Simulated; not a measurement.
Start of a relaxation of (GaP)8/(GaAs)8 wurtzite (0001) superlattice on GaAs (GaP and GaAs held in this type, which need not be the stable form):

```xyz
32
Lattice="4.0496 0.0000 0.0000 -2.0248 3.5070 0.0000 0.0000 0.0000 51.4880" Properties=species:S:1:pos:R:3 pbc="T T T"
Ga     0.0000     2.3380     0.0000
P      0.0000     2.3380     2.3304
Ga     2.0248     1.1690     3.0989
P      2.0248     1.1690     5.4293
Ga     0.0000     2.3380     6.1979
P      0.0000     2.3380     8.5283
Ga     2.0248     1.1690     9.2968
P      2.0248     1.1690    11.6272
Ga     0.0000     2.3380    12.3957
P      0.0000     2.3380    14.7261
Ga     2.0248     1.1690    15.4947
P      2.0248     1.1690    17.8251
Ga     0.0000     2.3380    18.5936
P      0.0000     2.3380    20.9240
Ga     2.0248     1.1690    21.6925
P      2.0248     1.1690    24.0229
Ga     0.0000     2.3380    24.7915
As     0.0000     2.3380    27.3009
Ga     2.0248     1.1690    28.1285
As     2.0248     1.1690    30.6380
Ga     0.0000     2.3380    31.4656
As     0.0000     2.3380    33.9751
Ga     2.0248     1.1690    34.8027
As     2.0248     1.1690    37.3121
Ga     0.0000     2.3380    38.1397
As     0.0000     2.3380    40.6492
Ga     2.0248     1.1690    41.4768
As     2.0248     1.1690    43.9863
Ga     0.0000     2.3380    44.8139
As     0.0000     2.3380    47.3234
Ga     2.0248     1.1690    48.1510
As     2.0248     1.1690    50.6604
```

Computed with PBE (plane waves to 420 eV, PAW). Spin–orbit coupling is left out. Its k-point mesh 9×9×1, Fermi–Dirac width 0.01 eV.

Held fixed: cell quantities a, b, angles; free forces relaxed under 0.02 eV/Å.

### Question
What does it relax into, and how much energy is released?

### Answer
The energy falls by 0.164 eV, and the end has space group P3m1, which the start had and the run cannot lower.

```xyz
32
Lattice="4.0496 0.0000 0.0000 -2.0248 3.5070 0.0000 0.0000 0.0000 51.9315" Properties=species:S:1:pos:R:3 pbc="T T T"
Ga     0.0000     2.3380    -0.1190
P      0.0000     2.3380     2.2814
Ga     2.0248     1.1690     3.0342
P      2.0248     1.1690     5.4377
Ga     0.0000     2.3380     6.1892
P      0.0000     2.3380     8.5926
Ga     2.0248     1.1690     9.3442
P      2.0248     1.1690    11.7475
Ga     0.0000     2.3380    12.4990
P      0.0000     2.3380    14.9023
Ga     2.0248     1.1690    15.6539
P      2.0248     1.1690    18.0572
Ga     0.0000     2.3380    18.8087
P      0.0000     2.3380    21.2121
Ga     2.0248     1.1690    21.9640
P      2.0248     1.1690    24.3690
Ga     0.0000     2.3380    25.1152
As     0.0000     2.3380    27.6133
Ga     2.0248     1.1690    28.4539
As     2.0248     1.1690    30.9484
Ga     0.0000     2.3380    31.7897
As     0.0000     2.3380    34.2846
Ga     2.0248     1.1690    35.1262
As     2.0248     1.1690    37.6214
Ga     0.0000     2.3380    38.4631
As     0.0000     2.3380    40.9585
Ga     2.0248     1.1690    41.8002
As     2.0248     1.1690    44.2954
Ga     0.0000     2.3380    45.1370
As     0.0000     2.3380    47.6317
Ga     2.0248     1.1690    48.4737
As     2.0248     1.1690    50.9657
```
